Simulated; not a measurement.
## Sr2SnO4, pressure series

Take Sr₂SnO₄ (space group I4/mmm, No. 139) as the base.

Sr2SnO4 has the tetragonal space group I4/mmm (No. 139), Pearson symbol tI14. Cell: a = b = 4.0589 Å, c = 12.5206 Å, α = β = γ = 90.00°. Sr on 4e sees 1 O at 2.371 Å and 4 O at 2.732 Å and 4 O at 2.879 Å. Sn on 2a is coordinated by 6 O at 2.029–2.061 Å (octahedral). O1 on 4e is surrounded by 1 Sn at 2.061 Å and 1 Sr at 2.371 Å and 4 Sr at 2.879 Å (octahedral). O2 on 4c sees 2 Sn at 2.029 Å and 4 Sr at 2.732 Å (octahedral). (Neighbours: up to the widest gap in distance over summed covalent radii, below 1.35, at either atom; cation-cation and far metal-metal contacts left out.)
(The calculation used a cell of 7 atoms; values per cell refer to that cell.)

Cell and atoms are relaxed at each pressure within I4/mmm, so the SnO₆ octahedra can't tilt, as they do in the real crystal at low temperature.

Level of theory: PBEsol, PAW, 420 eV (no spin-orbit coupling).

```tsv
variant	electron mass	band gap	smallest direct gap
base	0.38 mₑ along c, 0.34 mₑ across (at Γ)	2.86 eV	3.25 eV
pressure −2 GPa	0.36 mₑ along c, 0.34 mₑ across (at Γ)	2.71 eV	3.10 eV
pressure −1 GPa	0.37 mₑ along c, 0.34 mₑ across (at Γ)	2.79 eV	3.18 eV
pressure 3 GPa	0.38 mₑ along c, 0.34 mₑ across (at Γ)	3.07 eV	3.45 eV
pressure 7 GPa	0.39 mₑ along c, 0.35 mₑ across (at Γ)	3.32 eV	3.71 eV
pressure 15 GPa	0.43 mₑ along c, 0.37 mₑ across (at Γ)	3.78 eV	4.17 eV
pressure 30 GPa	0.65 mₑ along k, 0.47 mₑ across (at M)	4.52 eV	4.91 eV
pressure 50 GPa	0.64 mₑ along k, 0.45 mₑ across (at M)	4.51 eV	5.05 eV
pressure 75 GPa	0.62 mₑ along k, 0.44 mₑ across (at M)	4.32 eV	5.07 eV
pressure 100 GPa	0.60 mₑ along k, 0.42 mₑ across (at M)	4.04 eV	5.08 eV
```

Load acts through the strain it causes; cell and atoms are relaxed under it. Masses are band curvatures over ±0.01 Å⁻¹ around the edge. Along k means along the line from Γ to the band edge. No phonon test of stability was made. Competing high-pressure phases were not computed.
